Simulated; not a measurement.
Base system: TlCl in the CsCl type structure (space group Pm-3m, No. 221; a = 3.900 Å). Axes: x, y, z lie along the cube axes.

Computed with Kohn–Sham DFT with the PBE functional, run with PAW and 420 eV plane waves, scalar-relativistic without spin-orbit coupling.

Now apply this change: the cell is stretched by 2.50 % along z with no lateral relaxation, atoms relaxed at fixed cell.

Question: Predict the stress tensor and what it implies for the stiffness.

Answer: Stress of the strained cell less that of the base (GPa, compression positive):
```
  -0.30    0.00    0.00
   0.00   -0.30    0.00
   0.00    0.00   -0.95
```

Then −Δσ_ii/ε with ε = 0.0250 gives secant stiffness values (nonlinear terms included at this strain): C33 ≈ 38 GPa, C13 ≈ 12 GPa and C23 ≈ 12 GPa.

No phonon test of stability was made.
